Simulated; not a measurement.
Si (diamond structure, lowered to I4_1/amd by the stress), r2SCAN with spin-orbit coupling, rigid bands: Condition of this run: uniaxial stress along [001] of 1.8 GPa (compression positive) (the target of the relaxation). band gap 0.52 eV, N_c = 9.70e18 cm⁻³ and N_v = 4.63e18 cm⁻³ at 300 K, conductivity masses along x (a = (0.00, 2.73, 2.68) Å; b = (2.73, 0.00, 2.68) Å; c = (2.73, 2.73, 0.00) Å) of 0.208 mₑ (electrons) and 0.321 mₑ (holes). Take k_BT = 0.02585 eV.

**Question.** Find the intrinsic carrier density and the intrinsic Fermi level.

**Answer.** n_i = √(N_c N_v) exp(−E_g/2k_BT) = 6.70e18 × exp(−10.06) = 2.9e14 cm⁻³. The level lies (k_BT/2) ln(N_v/N_c) = -10 meV from mid-gap (positive towards the conduction band). Each 0.1 eV added to the gap lowers n_i by a factor of 6.9.

**Question.** What thermal injection velocity √(2k_BT/πm) limits a ballistic channel along the direction named?

**Answer.** 1.18e7 cm/s for electrons and 9.50e6 cm/s for holes, a ratio of √(m_h/m_e) = 1.24, for dilute carriers.

**Question.** What built-in voltage has an abrupt junction with N_A = 1e16 and N_D = 1e18 cm⁻³, all dopants ionised?

**Answer.** V_bi = E_g/e − (k_BT/e) ln(N_c N_v/(N_A N_D)) = 0.52 − 0.02585 × 8.41 = 0.30 V. It follows the computed gap one for one.

Rigid, parabolic bands with the computed gap; masses take one relaxation time for all states. Geometry: cell and atoms relaxed with PBEsol.
